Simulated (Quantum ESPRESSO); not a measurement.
Output of a Quantum ESPRESSO run (abridged):

```
     Message from routine setup:
     using ibrav=0 with symmetry is DISCOURAGED, use correct ibrav instead
     G-vector sticks info
     --------------------
     sticks:   dense  smooth     PW     G-vecs:    dense   smooth      PW
     Sum        2639    2115    607                65595    47039    7147

     bravais-lattice index     =            0
     lattice parameter (alat)  =      12.6390  a.u.
     unit-cell volume          =    1374.3546 (a.u.)^3
     number of atoms/cell      =            6
     number of atomic types    =            2
     number of electrons       =        48.00
     number of Kohn-Sham states=           26
     kinetic-energy cutoff     =      40.0000  Ry
     charge density cutoff     =     200.0000  Ry
     scf convergence threshold =      1.0E-10
     mixing beta               =       0.7000
     number of iterations used =            8  plain     mixing
     Exchange-correlation=  SLA  PZ   NOGX NOGC
                           (   1   1   0   0   0   0   0)

     crystal axes: (cart. coord. in units of alat)
               a(1) = (   1.000000   0.000000   0.000000 )
               a(2) = (   0.000000   1.037650   0.000000 )
               a(3) = (   0.000000   0.000000   0.656016 )

     reciprocal axes: (cart. coord. in units 2 pi/alat)
               b(1) = (  1.000000  0.000000  0.000000 )
               b(2) = (  0.000000  0.963716  0.000000 )
               b(3) = (  0.000000  0.000000  1.524352 )

     ./ca_lda_v1.uspp.F.UPF
     Pseudo is Ultrasoft + core correction, Zval = 10.0
     Using radial grid of  845 points,  6 beta functions with:
     Q(r) pseudized with  8 coefficients,  rinner =    1.500   1.500   1.500
                                                       1.500   1.500

     ./br_lda_v1.4.uspp.F.UPF
     Pseudo is Ultrasoft + core correction, Zval =  7.0
     Using radial grid of  879 points,  6 beta functions with:
     Q(r) pseudized with  8 coefficients,  rinner =    1.100   1.100   1.100
                                                       1.100   1.100

     atomic species   valence    mass     pseudopotential
     Ca               10.00    40.07800     Ca( 1.00)
     Br                7.00    79.90400     Br( 1.00)

      8 Sym. Ops., with inversion, found ( 4 have fractional translation)

   Cartesian axes

     site n.     atom                  positions (alat units)
         1        Ca     tau(   1) = (   0.0000000   0.0000000   0.0000000  )
         2        Ca     tau(   2) = (   0.5000000   0.5188250   0.3280082  )
         3        Br     tau(   3) = (   0.2754500   0.3397993   0.0000000  )
         4        Br     tau(   4) = (   0.7245500   0.6978508   0.0000000  )
         5        Br     tau(   5) = (   0.7754500   0.1790258   0.3280082  )
         6        Br     tau(   6) = (   0.2245500   0.8586243   0.3280082  )

     number of k points=     8
                       cart. coord. in units 2pi/alat
        k(    1) = (   0.0000000   0.0000000   0.0000000), wk =   0.1666667
        k(    2) = (   0.0000000   0.0000000   0.5081173), wk =   0.3333333
        k(    3) = (   0.0000000  -0.4818580   0.0000000), wk =   0.1666667
   [... 5 lines left out ...]

     Dense  grid:    65595 G-vectors     FFT dimensions: (  60,  60,  40)

     Smooth grid:    47039 G-vectors     FFT dimensions: (  54,  54,  36)

     Initial potential from superposition of free atoms

     starting charge      47.9905, renormalised to      48.0000

     Self-consistent Calculation

     iteration #  1     ecut=    40.00 Ry     beta= 0.70
     Davidson diagonalization with overlap
     ethr =  1.00E-02,  avg # of iterations =  2.0

     Threshold (ethr) on eigenvalues was too large:
     Diagonalizing with lowered threshold

     Davidson diagonalization with overlap
     ethr =  1.85E-04,  avg # of iterations =  2.0

     total energy              =    -336.92066560 Ry
     estimated scf accuracy    <       0.07529214 Ry

     iteration #  2     ecut=    40.00 Ry     beta= 0.70
     Davidson diagonalization with overlap
     ethr =  1.57E-04,  avg # of iterations =  2.0

     total energy              =    -336.93752393 Ry
     estimated scf accuracy    <       0.01191137 Ry

     iteration #  3     ecut=    40.00 Ry     beta= 0.70
     Davidson diagonalization with overlap
     ethr =  2.48E-05,  avg # of iterations =  2.0

     total energy              =    -336.93979362 Ry
     estimated scf accuracy    <       0.00036637 Ry

   [... 3 blocks of this kind left out ...]

     iteration #  7     ecut=    40.00 Ry     beta= 0.70
     Davidson diagonalization with overlap
     ethr =  6.41E-11,  avg # of iterations =  3.8

     total energy              =    -336.93985386 Ry
     estimated scf accuracy    <       0.00000001 Ry

     iteration #  8     ecut=    40.00 Ry     beta= 0.70
     Davidson diagonalization with overlap
     ethr =  3.07E-11,  avg # of iterations =  2.0

     End of self-consistent calculation

          k = 0.0000 0.0000 0.0000 (  5895 PWs)   bands (ev):

   -37.2430 -37.2425 -18.5149 -18.5133 -18.4908 -18.4896 -18.4807 -18.4777
   -11.6045 -11.2652 -11.2077 -11.2000  -1.2597  -0.1594  -0.1359   0.0588
     0.3865   0.4495   0.4894   0.5148   1.2353   1.5049   1.5201   1.6435
     5.8472   5.9499

          k = 0.0000 0.0000 0.5081 (  5881 PWs)   bands (ev):

   -37.2419 -37.2416 -18.5184 -18.5171 -18.5030 -18.5012 -18.4884 -18.4867
   -11.4201 -11.2459 -11.2267 -11.2227  -0.8002  -0.1716  -0.1305  -0.0115
     0.0785   0.1703   0.3111   0.5342   0.5506   1.1525   1.1614   1.2465
     6.7255   6.8775

   [... 6 blocks of this kind left out ...]

     highest occupied, lowest unoccupied level (ev):     1.6435    5.8472

!    total energy              =    -336.93985386 Ry
     estimated scf accuracy    <          4.9E-11 Ry

     The total energy is the sum of the following terms:
     one-electron contribution =    -102.93745135 Ry
     hartree contribution      =      64.25819173 Ry
     xc contribution           =    -126.84247317 Ry
     ewald contribution        =    -171.41812107 Ry

     convergence has been achieved in   8 iterations

     Forces acting on atoms (cartesian axes, Ry/au):

     atom    1 type  1   force =     0.00000000    0.00000000    0.00000000
     atom    2 type  1   force =     0.00000000    0.00000000    0.00000000
     atom    3 type  2   force =     0.00376747    0.00179203    0.00000000
     atom    4 type  2   force =    -0.00376747   -0.00179203    0.00000000
     atom    5 type  2   force =     0.00376747   -0.00179203    0.00000000
     atom    6 type  2   force =    -0.00376747    0.00179203    0.00000000

     Total force =     0.008344     Total SCF correction =     0.000001

          total   stress  (Ry/bohr**3)                   (kbar)     P=      -28.07
  -0.00018506   0.00000000   0.00000000          -27.22        0.00        0.00
   0.00000000  -0.00018265   0.00000000            0.00      -26.87        0.00
   0.00000000   0.00000000  -0.00020479            0.00        0.00      -30.13

   JOB DONE.
```

Task: What input produced this log?

Result: Other spellings and defaults could give the same log, and not every line can be read from it. The input that was run (DFT, LDA (PZ), plane waves, GBRV 1.5 ultrasoft (LDA) pseudopotentials):

```fortran
&CONTROL
   calculation = 'scf'
   prefix = 'pwscf'
   outdir = './tmp'
   pseudo_dir = './'
   tprnfor = .true.
   tstress = .true.
/
&SYSTEM
   ibrav = 0
   celldm(1) = 12.63895130
   nat = 6
   ntyp = 2
   ecutwfc = 40
   ecutrho = 200
   occupations = 'fixed'
   nbnd = 26
/
&ELECTRONS
   conv_thr = 1e-10
/
ATOMIC_SPECIES
Ca    40.0780  ca_lda_v1.uspp.F.UPF
Br    79.9040  br_lda_v1.4.uspp.F.UPF
ATOMIC_POSITIONS {angstrom}
Ca    0.00000000    0.00000000    0.00000000
Ca    3.34412250    3.47002900    2.19379950
Br    1.84227709    2.27266079    0.00000000
Br    4.84596792    4.66739721    0.00000000
Br    5.18639959    1.19736821    2.19379950
Br    1.50184542    5.74268979    2.19379950
K_POINTS {automatic}
2 2 3  0 0 0
CELL_PARAMETERS {alat}
   1.00000000     0.00000000     0.00000000
   0.00000000     1.03765009     0.00000000
   0.00000000     0.00000000     0.65601649
```

The starting cell comes from a database of computed structures (which also holds hypothetical and non-ambient phases and stackings), without a prior relaxation at this level. Its lattice was rescaled by up to half a per cent.
